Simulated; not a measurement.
diamond-type C, (110) cell, on its own PBE lattice.

```
CELL_PARAMETERS angstrom
      2.52547     0.00000     0.00000
      0.00000     3.57155     0.00000
      0.00000     0.00000     2.52547
ATOMIC_POSITIONS crystal
  C  0.00000 0.00000 0.00000
  C  0.50000 0.25000 0.00000
  C  0.50000 0.50000 0.50000
  C  0.00000 0.75000 0.50000
```

Levels used, each named beside its values: PBE (plane waves to 420 eV, PAW); r2SCAN (plane waves to 500 eV, PAW); HSE06 (plane waves to 420 eV, PAW). Geometries and values that name no level are of the first. Spin–orbit coupling is left out; PBE gaps are too small against experiment. Its k-point mesh 12×9×12, Fermi–Dirac width 0.01 eV. HSE06 ran on meshes of its own (8×6×8); its edges and gaps are taken over the mesh and over extra points off it, mostly where PBE has its edges.

All levels ran on one geometry.

```json
[
 {"level": "PBE", "mesh": "12×9×12", "gap (eV)": "4.13", "valence edge over the mean potential (eV)": "11.12", "conduction edge (eV)": "15.25"},
 {"level": "r2SCAN", "mesh": "12×9×12", "gap (eV)": "4.34", "valence edge over the mean potential (eV)": "11.09", "conduction edge (eV)": "15.43"},
 {"level": "HSE06", "mesh": "8×6×8", "gap (eV)": "?", "valence edge over the mean potential (eV)": "?", "conduction edge (eV)": "?"}
]
```

Question: Some entries are withheld; supply them.

Answer: 
- HSE06, gap (eV): 5.28
- HSE06, valence edge over the mean potential (eV): 10.50
- HSE06, conduction edge (eV): 15.78
